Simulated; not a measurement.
**ZrN: strain tensor (xx, yy, zz, yz, xz, xy) = (−0.52, +0.13, +2.65, +0.27, +1.48, +0.25) %**

Consider ZrN in the rock salt structure (space group Fm-3m, No. 225; a = 4.552 Å). Axes: x, y, z lie along the cube axes.

The change: the symmetric strain tensor [-0.0052 0.0024 0.0148; 0.0024 0.0013 0.0027; 0.0148 0.0027 0.0265]; the atoms relax in the strained cell.

Calculations: PBEsol (PAW; 420 eV plane waves; no spin-orbit coupling). Settings: 18×18×18 k-points, 0.05 eV Fermi–Dirac smearing.

```json
[
 {"quantity": "volume per atom", "base": "11.79 Å³", "changed": "12.05 Å³", "shift": "+0.26 Å³"},
 {"quantity": "space group", "base": "Fm-3m (No. 225)", "changed": "P-1 (No. 2)", "shift": "–"},
 {"quantity": "energy relative to the base (free energy F)", "base": "0 meV/atom", "changed": "+17 meV/atom", "shift": "+17 meV/atom"},
 {"quantity": "pressure (mean of the normal stresses, compression positive)", "base": "0.0 GPa", "changed": "-5.2 GPa", "shift": "-5.2 GPa"},
 {"quantity": "band gap", "base": "zero", "changed": "zero", "shift": "–"},
 {"quantity": "stress (xx, yy, zz, yz, xz, xy; compression positive) (rough)", "base": "–", "changed": "(0.0, -2.9, -12.6, -0.7, -3.5, -0.6) GPa", "shift": "–"}
]
```

Final structure:

```
ZrN
1.0
    0.03926     2.28511     2.34247
    2.29797     0.01161     2.37012
    2.26986     2.28466     0.03972
N Zr
1 1
Direct
  0.00000   0.00000   0.00000
  0.50000   0.50000   0.50000
```

Cost of the whole job for the changed cell (relaxation, final SCF and bands): very roughly 60 core-seconds.

Without a gap, meshes like the base's 18×18×18 leave anisotropic stresses uncertain by several tenths of a GPa, and small strain energies with them. No phonon test of stability was made. The final runs are not spin-polarised. An odd electron count without spin: ZrN.
